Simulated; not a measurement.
## ZrSe2 under a change: 1 layer

Consider ZrSe2 in the CdI2 type structure (space group P-3m1, No. 164; a = 3.789 Å, c = 6.182 Å; layered, stacked along the Cartesian z axis).

It is then changed as follows: a free-standing slab of 1 layer (3 atoms, 3 a layer) is cut normal to the stacking axis, with 15 Å of vacuum and the in-plane cell relaxed.

Computed with plane-wave PAW DFT at the r2SCAN+rVV10 level (unnamed code 500 eV), without spin-orbit coupling. k-mesh 10×10×1 (Γ-centred); smearing 0.05 eV (Fermi–Dirac), for the changed cell.

| quantity | base | changed | shift |
|---|---|---|---|
| layer's space group (with vacuum) | – | P-3m1 (No. 164) | – |
| shortest interatomic distance | 2.692 Å | 2.692 Å | 0.000 Å |
| band gap | 0.59 eV | 0.84 eV | +0.245 eV |
| gap character | – | indirect, Γ → M | – |
| valence-band top at Γ (three highest levels, from the VBM) | – | 0.00, 0.00, -1.10 eV | – |
| excess energy per area of both faces (slab less bulk energy over the cell's area: twice a surface energy) | – | 0.30 J/m² | – |
| thickness between the outermost nuclei | – | 3.13 Å | – |
| in-plane lattice parameter a | 3.789 Å | 3.792 Å | +0.0037 Å |

The excess energy carries the mismatch between the slab's and the bulk's meshes. Whether these cells are dynamically stable was not tested.
